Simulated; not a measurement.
Consider the following.

```xyz
2
Lattice="3.7504 0.0000 0.0000 0.0000 3.7504 0.0000 0.0000 0.0000 3.7858" Properties=species:S:1:pos:R:3 pbc="T T T"
Tl     0.0000     0.0000     0.0000
Cl     1.8752     1.8752     1.8929
```

No spin polarisation.

All numbers come from PBEsol/PAW, spin-orbit coupling left out. k-mesh 9×9×9 (Γ-centred); smearing 0.05 eV (Fermi–Dirac).

Predict the pressure (mean of the normal stresses, compression positive).

0.16 GPa.

What is the computed space group?

P4/mmm (No. 123).

The cells carry an imposed strain or load. No phonon test of stability was made. The cell was made from TlCl in the CsCl type structure (space group Pm-3m, No. 221) by this change: biaxial strain −0.50 %, plane normal [001], relaxed out of plane.
